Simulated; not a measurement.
Worked calculations on one periodic cell of amorphous Sn₃₀O₆₀: Sn30O60, 90 atoms, volume 1164.7 Å³, made by a melt-quench on the CHGNet potential and relaxed with DFT. O atoms were pushed apart under 1.9 Å during the dynamics, to hinder bonds among them. It is a model cell: composition and starting density were chosen by hand, and all elements were melted together. Cycles of charging were run to anneal it. All values below come from PBE, scalar-relativistic without spin-orbit coupling (plane waves to 420 eV, PAW). Sampling: a 2×2×2 Γ-centred mesh; Fermi-Dirac width 0.02 eV; no spin polarisation. Its volume was relaxed, its shape was free, and it stands at a mean pressure of 0.1 GPa with stress components up to 0.2 GPa; the relaxation ran on the zone centre alone. Its density went from a set 6.39 to 6.45 g/cm³. The cell is small and was quenched far faster than a real film, so it is one sample of the glass.

Total energies at the same level (extrapolated to zero smearing): the glass cell -214748.809 eV at 0.1 GPa; rutile SnO2, relaxed, -14317.9694 eV for 6 atoms.

Task: How much energy would crystallisation to that phase release at 0 K?

Result: Per atom: -214748.809/90 − (-14317.9694/6) = -2386.0979 − (-2386.3282) = +0.2303 eV. A formula unit has 3 atoms, so this is 3 × 0.2303 = 0.691 eV, or 67 kJ/mol (1 eV = 96.485 kJ/mol). Read it as a rough upper bound for a slowly cooled glass, since it includes the cost of any defects in this fast-quenched cell; no measured value is set beside it.

Task: Count formal charges (Sn +4, O -2). What does the count lead one to expect at the Fermi level, and what does the calculation give?

Result: 30 × (+4) + 60 × (-2) = 0. The charges balance, so the anion-derived valence states can be full and a gap can open. The calculation finds no gap at the Fermi level, which lies inside the conduction band. This cell has fewer valence states than the formal count assumes, so some electrons must fill conduction states. Bonds between O atoms would do this. It is a defect of this sample, not a sign that amorphous SnO2 is a metal.
